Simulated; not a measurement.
## Response to strain in PbSe

Take PbSe in the rock salt structure (space group Fm-3m, No. 225; a = 6.178 Å) as the base. Axes: x, y, z lie along the cube axes.

Strains are applied to the cell and any free atomic positions relax.

Computed with r2SCAN/PAW, spin-orbit coupling left out.

Candidates:
(a) uniaxial strain ε_zz = −0.50 %
(b) uniaxial strain ε_zz = −3.00 %
(c) uniaxial strain ε_zz = −1.00 %
(d) uniaxial strain ε_zz = −2.50 %

Notes on the quantities. energy relative to the base: free energy F.

Question: Order them by energy relative to the base, lowest first.

Answer: (a) uniaxial strain ε_zz = −0.50 % (+0.3 meV/atom), (c) uniaxial strain ε_zz = −1.00 % (+1.2 meV/atom), (d) uniaxial strain ε_zz = −2.50 % (+8.2 meV/atom), (b) uniaxial strain ε_zz = −3.00 % (+12 meV/atom)

Whether these cells are dynamically stable was not tested.
